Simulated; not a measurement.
Candidates (primitive cells; geometry: cell and atoms relaxed with PBEsol):
A. CsSnI$_{3}$ (Pm-3m), a = b = c = 6.1348 Å, α = β = γ = 90.00°
B. GaN (P6_3mc), a = 3.1826 Å, b = 3.1826 Å, c = 5.1855 Å, α = 90.00°, β = 90.00°, γ = 120.00°
C. LaCuSeO (P4/nmm), a = b = 4.016 Å, c = 8.638 Å, α = β = γ = 90.00°
D. CdS (P6_3mc), a = 4.1243 Å, b = 4.1243 Å, c = 6.7092 Å, α = 90.00°, β = 90.00°, γ = 120.00°
E. K2Te (Fm-3m), a = b = c = 5.721 Å, α = β = γ = 60.00°

Q: Rank these by Seebeck coefficient, n-type 1e19 cm⁻³ (with its sign, least negative first), as PBEsol with spin-orbit coupling, rigid bands gives it.

A: D (-82 μV/K), B (-104 μV/K), E (-155 μV/K), A (-201 μV/K), C (-275 μV/K)

Seebeck coefficients are for the stated density at 300 K, with one relaxation time for all states and whether or not that doping can be reached.

CsSnI3 (Pm-3m): a high-temperature phase held by its symmetry. Formula and space group known from diffraction (Crystallography Open Database), not checked to be the room-temperature form: K2Te (Fm-3m), LaCuSeO (P4/nmm).
